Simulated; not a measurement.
Here is the system:

```yaml
crystal:
  lattice:
    - [-0.01974, 2.23399, 2.23399]
    - [2.23399, -0.01974, 2.23399]
    - [2.23399, 2.23399, -0.01974]
  atoms:
    - { symbol: Ga, position: [0.99930, 0.99930, 0.99930] }
    - { symbol: N, position: [0.25070, 0.25070, 0.25070] }
```

These are r2SCAN with spin-orbit coupling, rigid bands (plane waves, PAW) values and carry that method's errors. Condition of this run: uniaxial stress along [111] of 4 GPa (compression positive) (the target of the relaxation). How the cell was made: cell and atoms relaxed with PBEsol, then loaded as said.

What conductivity effective mass do dilute electrons have at 300 K?

0.185 mₑ.

Predict the conductivity mass (n e² τ/σ) of dilute holes at 300 K along a cubic axis. How does it compare along and across [111]?

0.77 mₑ along each cubic axis. The stress makes the holes strongly anisotropic: they are lighter along [111] and heavier across it.

And the band gap?

2.15 eV at this level; semilocal functionals usually fall short of the measured gap.

Rigid bands, one relaxation time for all states, no polarons. Geometry: cell and atoms relaxed with PBEsol.

This is zinc-blende GaN, whose symmetry the stress along [111] lowers to R3m. Zinc blende is a metastable form; the one stable at room temperature and pressure is wurtzite (space group No. 186).
